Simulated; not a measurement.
Defect: interstitial Li in TiO2 (Pbca), charge state +1. These are PBE, PAW (plane waves to 420 eV) values and carry that method's errors.

96-site cell at the relaxed PBE lattice, the Γ point alone, smearing 0.01 eV, spin-restricted, no finite-size correction. No zero-point or tunnelling terms. The charge state is imposed; whether it is stable for some Fermi level was not computed. Sites that were not tried may lie lower.

The step: Li moves alone to another site; the atom moves 2.14 Å along (0.10, 0.18, 0.22) of the unit cell; the moving atom starts with neighbours O at 1.83, O at 1.87, O at 1.99, O at 2.04, O at 2.23 Å and ends with O at 1.83, O at 1.87, O at 1.99, O at 2.04, O at 2.23 Å. On the band's own sampling the forward barrier is 0.15 eV. Harmonic modes of the moving Li atom alone, all others held, come from finite differences of 0.015 Å. The saddle point's order was not checked, and it lies on a symmetry element of the cell, where a band can be held.

Problem. Which three frequencies does the atom have at the start and at the saddle point?

Solution. start 9.2, 10.6, 20.9 THz; saddle point 2.1i, 14.5 and 20.5 THz.

Problem. What attempt frequency and zero-point change of the barrier follow from these modes alone, and what classical rate at 500 K?

Solution. ν = (9.2 × 10.6 × 20.9) / (14.5 × 20.5) ≈ 6.9 THz. The zero-point energy changes the barrier by h/2 × (35.0 − 40.7) THz = -0.012 eV. The classical rate is ν exp(−0.15/0.0431) ≈ 2e11 s⁻¹. One atom's modes give a rough prefactor, not that of the whole cell.
